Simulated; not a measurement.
## (Sn)6/(InSb)8 zinc blende (110) superlattice on Sn (the substrate's cell is 0.1 % off cubic on its mesh, so the two in-plane strains differ)

A (110) superlattice of 6 layers of Sn and 8 of InSb (Sn in the diamond type, InSb in the zinc blende type), in-plane lattice that of Sn; the cell holds Sn12In8Sb8; the substrate's cell, relaxed on its own mesh, departs from cubic by 0.1 %.

Computed with PBE (plane waves to 420 eV, PAW). Spin–orbit coupling is left out; with elements this heavy it can move edges by tenths of an eV. Its k-point mesh 7×5×1, Fermi–Dirac width 0.01 eV.

period: 32.87 Å
in-plane lattice vector: 4.710 Å
strain of bulk InSb held on this lattice, in plane and along the normal: +0.38 and +0.24 %, then -0.18 %
PBE gap of the superlattice over the mesh and listed points off it: under 0.05 eV

```xyz
28
Lattice="4.7104 0.0000 0.0000 0.0000 6.6520 0.0000 0.0000 0.0000 32.8707" Properties=species:S:1:pos:R:3 pbc="T T T"
Sn     0.0000    -0.0385     0.0441
Sn     2.3552     1.6202    -0.0321
Sn     2.3552     3.2103     2.3607
Sn     0.0000     4.8764     2.3494
Sn     0.0000    -0.0963     4.6928
Sn     2.3552     1.5703     4.7264
Sn     2.3552     3.2297     7.0811
Sn     0.0000     4.8963     7.0476
Sn     0.0000    -0.1157     9.4132
Sn     2.3552     1.5504     9.4245
Sn     2.3552     3.2875    11.7299
Sn     0.0000     4.9462    11.8060
In     0.0000     0.0246    14.0806
Sb     2.3552     1.7013    14.1344
In     2.3552     3.4172    16.4640
Sb     0.0000     5.0721    16.4703
In     0.0000     0.0702    18.8215
Sb     2.3552     1.7272    18.7964
In     2.3552     3.3922    21.1429
Sb     0.0000     5.0499    21.1594
In     0.0000     0.0662    23.5017
Sb     2.3552     1.7239    23.4852
In     2.3552     3.3962    25.8231
Sb     0.0000     5.0532    25.8482
In     0.0000     0.0912    28.1806
Sb     2.3552     1.7461    28.1743
In     2.3552     3.3506    30.5640
Sb     0.0000     5.0273    30.5102
```
